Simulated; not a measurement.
The parent structure is KNbO$_{3}$ in the cubic perovskite structure (space group Pm-3m, No. 221; a = 3.986 Å). Axes: x, y, z lie along the cube axes.

Modification: a pure shear with ε_yz = ε_zy = 0.0364; the atoms relax in the strained cell.

Levels (PAW): PBEsol (420 eV, no spin-orbit coupling); r2SCAN (500 eV, without spin-orbit coupling); HSE06 (420 eV, scalar-relativistic without spin-orbit coupling).

At the geometry relaxed with PBEsol, these levels gave the following band gaps, in shuffled order: (a) 1.79 eV, (b) 1.36 eV, (c) 2.67 eV.

**Question.** Match each gap to its level.

**Answer.** (a) r2SCAN; (b) PBEsol; (c) HSE06.

Single points use the geometry relaxed with PBEsol. HSE06 was sampled on its mesh, a few special points and the semilocal edge points, so its gap is an upper bound. Whether these cells are dynamically stable was not tested. Many cubic perovskites are stable only at high temperature; tilts and polar distortions were not tested. This is not the structure that KNbO3 has at room temperature and ambient pressure.
